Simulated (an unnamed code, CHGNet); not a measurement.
Fluorite SrF2: lattice constant a by level of theory

No measured value is used here.

| level (code) | value (Å) |
|---|---|
| CHGNet-r²SCAN (CHGNet) | 5.794 |
| LDA (unnamed code) | 5.663 |
| PBE (unnamed code) | 5.857 |
| rVV10 (unnamed code) | 5.820 |
| HSE06 (unnamed code) | … |

Problem. What belongs in the gaps?

Solution. 
- HSE06 (unnamed code), value (Å): 5.811

Cutoffs and k meshes differ between the levels. The unnamed code's density-functional and Hartree–Fock values are scalar-relativistic unless marked +SOC, with PAW data made under PBE.

Machine-learned potentials (CHGNet-r²SCAN) are trained on DFT data, which may include these solids.
